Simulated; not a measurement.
Here is the system:

```
CELL_PARAMETERS angstrom
      6.63219     0.00000     0.00000
     -3.31609     5.74364     0.00000
      0.00000     0.00000     3.90984
ATOMIC_POSITIONS crystal
  Si 0.50000 0.00000 0.00000
  Si 0.00000 0.50000 0.33333
  Si 0.50000 0.50000 0.66667
  C  0.57848 0.28924 0.83333
  C  0.71076 0.28924 0.16667
  C  0.71076 0.42152 0.50000
  C  0.28924 0.71076 0.16667
  C  0.28924 0.57848 0.50000
  C  0.42152 0.71076 0.83333
```

No spin polarisation.

Computed with an electronic-structure code, PBE, PAW, cutoff 420 eV, no SOC. k-mesh 6×6×9 (Γ-centred); smearing 0.05 eV (Fermi–Dirac).

Q: Predict the space group, band gap, gap character and smallest direct gap.

A: The space group comes out as P6_422 (No. 181), the band gap is 1.07 eV and the gap character comes out as indirect, Γ–A (29 % along) → L. The smallest direct gap comes out as 1.43 eV.

A substituted structure can be a hypothetical phase: it was relaxed in the symmetry of its start and not tested for stability.
